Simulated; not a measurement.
F interstitial in beta Ga2O3: one set of geometries, relaxed with PBE, evaluated (PAW, plane waves to 420 eV, 500 eV under r2SCAN) with PBE, r2SCAN.

Set-up: 120-site cell; 2×2×2 shifted k-points; start: void with 3O nearest, no. 2; charged states image-corrected; finite-size errors of tenths of an eV; relaxed from one start, so a lower configuration may exist; flagged in the runs: a host whose relaxation on this sampling wasn't shown to rest.

| quantity | PBE | r2SCAN |
|---|---|---|
| host gap (eV) | 2.01 | ? |
| ε(+1/0) above the VBM (eV) | not bound | not settled |
| ε(0/−1) above the VBM (eV) | 0.35 | ? |
| neutral formation energy against F2 molecule in a box (eV) | 0.89 | ? |
| largest moment on one atom at charge 0 (μB) | 0.52 | ? |

Question: Given the lower rungs, what does r2SCAN give?

Answer: 
- host gap (eV), r2SCAN: 2.65
- ε(0/−1) above the VBM (eV), r2SCAN: 0.58
- neutral formation energy against F2 molecule in a box (eV), r2SCAN: 0.40
- largest moment on one atom at charge 0 (μB), r2SCAN: 0.61

"Not bound" means that the carrier spreads over host band states in this cell; a shallow level, bound over tens of ångströms, can't be resolved here.

The program is a code for electronic structure.
